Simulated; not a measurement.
The reference is GaSe in the beta-GaS type structure (space group P6_3/mmc, No. 194; a = 3.769 Å, c = 15.964 Å; layered, stacked along the Cartesian z axis). Axes: x lies along a and z along c of the hexagonal cell.

All numbers come from DFT with PBE-D3(BJ), PAW potentials and a 420 eV plane-wave cutoff, without spin-orbit coupling, earlier PAW set.

Strains are applied to the cell and any free atomic positions relax.

One change was made to it. Results:

| quantity | base | after |
|---|---|---|
| largest internal atomic displacement | – | 0.030 Å |
| pressure (mean of the normal stresses, compression positive) | 0.00 GPa | 1.05 GPa |
| energy relative to the base (free energy F) | 0 meV/atom | +2.2 meV/atom |

Problem. Name the change that was made.
(A) isotropic strain −0.94 %
(B) uniaxial strain ε_yy = −0.83 %
(C) isotropic strain +3.27 %

Solution. A, isotropic strain −0.94 %. For comparison, the energy relative to the base in the other runs: uniaxial strain ε_yy = −0.83 % gives +0.5 meV/atom; isotropic strain +3.27 % gives +22 meV/atom.

No phonon test of stability was made.
